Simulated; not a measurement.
PbTiO3, pressure series

Consider PbTiO3 in the cubic perovskite structure (space group Pm-3m, No. 221; a = 3.967 Å).

Cell and atoms are relaxed at each pressure.

Method: PBE (PAW, no spin-orbit coupling), earlier PAW set.

| P (GPa) | V (Å³/atom) |
|---|---|
| -2.00 | 12.630 |
| -1.00 | 12.554 |
| 1.80 | 12.355 |
| 4.20 | 12.197 |
| 9.00 | 11.911 |
| 18.00 | 11.455 |
| 30.00 | 10.963 |
| 45.00 | 10.469 |
| 60.00 | 10.066 |

### Question
Fit a third-order Birch–Murnaghan equation of state.

### Answer
Least squares on P(V) = (3B₀/2)[(V₀/V)^(7/3) − (V₀/V)^(5/3)]·[1 + (3/4)(B₀′ − 4)((V₀/V)^(2/3) − 1)] gives V₀ = 12.48 Å³/atom, B₀ = 174 GPa and B₀′ = 4.4.

Load acts through the strain it causes; cell and atoms are relaxed under it. Stability against distortions was not tested. Competing high-pressure phases were not computed. The final runs are not spin-polarised. Many cubic perovskites are stable only at high temperature; tilts and polar distortions were not tested. This is not the structure that PbTiO3 has at room temperature and ambient pressure.
